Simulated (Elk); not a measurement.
## Converging the basis cutoff: Nb (Im-3m, 1 atom in the cell)

```xyz
1
Lattice="-1.6583 1.6583 1.6583 1.6583 -1.6583 1.6583 1.6583 1.6583 -1.6583" Properties=species:S:1:pos:R:3 pbc="T T T"
Nb     0.0000     0.0000     0.0000
```

Level of theory: PBE, all-electron FP-LAPW, Elk's shipped species files, APW+lo basis with extra local orbitals in Elk 10.2.4.

Base settings: xctype = 20; rgkmax = 7.5; swidth = 0.00367493 Ha; ngridk = 5 5 5; gmaxvr = 14 1/bohr; nxlo = 2; lorbcnd = true; lmaxi = 3; maxscl = 100.

The second cell is the first with its lattice scaled by 0.98.

The mesh stays at the base's, so the ladder's end is converged at best in this setting alone.

Only quantities that move along the ladder and can be compared are tabulated.

The starting cell has typed, rounded lattice constants, without a prior relaxation at this level. Its lattice was rescaled by up to half a per cent. Spin polarisation is off. Values depend on the basis (sphere radii, cutoffs, local orbitals), which need not be converged. Without a gap this mesh is coarse (it stands for a supercell whose shortest vector is 14 Å).

| rgkmax | free energy less the last step's (meV/atom) | energy of the compressed cell less the first (meV/atom) |
|---|---|---|
| 4.44 | 3356.64 | 44.97 |
| 4.74 | 2657.14 | -181.11 |
| 5.03 | 1990.14 | -45.09 |
| 5.3 | 1517.94 | -80.89 |
| 5.56 | 1179.09 | -45.26 |
| 5.81 | 843.67 | -15.15 |
| 6.27 | 461.23 | -32.91 |
| 6.71 | 218.47 | 20.92 |
| 7.12 | 93.97 | 39.50 |
| 7.5 | 48.67 | 31.16 |
| 7.87 | 28.55 | 26.40 |
| 8.22 | 14.13 | 27.90 |
| 8.71 | 5.19 | 29.28 |
| 9.19 | 1.76 | 29.43 |
| 9.92 | 0.00 | 29.52 |

Coarsest rgkmax that holds the energy of the compressed cell less the first within 0.5 meV/atom of the last step, with all finer ones: 8.71; the step before is off by 1.6 meV/atom.

Coarsest rgkmax that holds the free energy within 2 meV/atom: not settled: the last two steps still differ by 1.8 meV/atom, over half the tolerance, so the ladder does not show it.
